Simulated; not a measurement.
Consider a (001) superlattice of 4 double layers of AlAs and 2 of GaAs (both in the zinc blende type), in-plane lattice that of GaAs; the cell holds Al4As6Ga2.

All values below come from PBE (plane waves to 420 eV, PAW). Spin–orbit coupling is left out; PBE gaps are too small against experiment. Its k-point mesh 8×8×2, Fermi–Dirac width 0.01 eV.

**Question.** Predict its period and gap.

**Answer.** 
| Quantity | Value |
|---|---|
| period | 17.16 Å |
| in-plane lattice vector | 4.064 Å |
| strain of bulk AlAs held on this lattice, in plane and along the normal | +0.33 %, then -0.33 % |
| PBE gap of the superlattice over the mesh and listed points off it | 1.12 eV |
